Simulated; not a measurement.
Consider SnTe in the rock salt structure (space group Fm-3m, No. 225).

SnTe is modelled in the cubic space group Fm-3m (No. 225), the rock salt structure, Pearson symbol cF8. Cell: a = 6.370 Å, b = 6.370 Å, c = 6.370 Å, α = 90.00°, β = 90.00°, γ = 90.00°. Te on 4a sees 6 Sn at 3.185 Å (octahedral). Sn on 4b has 6 Te at 3.185 Å (octahedral). (Neighbours: up to the widest gap in distance over summed covalent radii, below 1.35, at either atom; cation-cation and far metal-metal contacts left out.)
(The calculation used a cell of 2 atoms; values per cell refer to that cell.)

All numbers come from plane-wave PAW DFT at the r2SCAN level (unnamed code 500 eV), no spin-orbit coupling.

One change was made to it. Results:

The band gap becomes zero (base: 0.13 eV); the volume per atom shrinks by 9.14 Å³ to 23.16 Å³.

Task: Name the change that was made.
A. pressure 2.1 GPa
B. pressure 9 GPa
C. pressure 15 GPa
D. pressure 30 GPa
E. pressure −1 GPa

Result: D, pressure 30 GPa. For comparison, the volume per atom in the other runs: pressure 2.1 GPa gives 30.93 Å³; pressure −1 GPa gives 33.09 Å³; pressure 15 GPa gives 26.08 Å³; pressure 9 GPa gives 27.86 Å³.

Spin-orbit coupling, missing from the scalar runs, can matter with Te. Load acts through the strain it causes; cell and atoms are relaxed under it. No symmetry-breaking start was tried, so stability is untested. No other phases were tried; the real material may already have changed phase under such loads. All final runs are without spin polarisation. A zero or small gap at this level can be the functional's error rather than a property of the material. The k-mesh (13×13×13, Gamma-centred) also leaves out the L point, near which SnTe has its band edges, so the base's small gap may be off by as much as its own size.
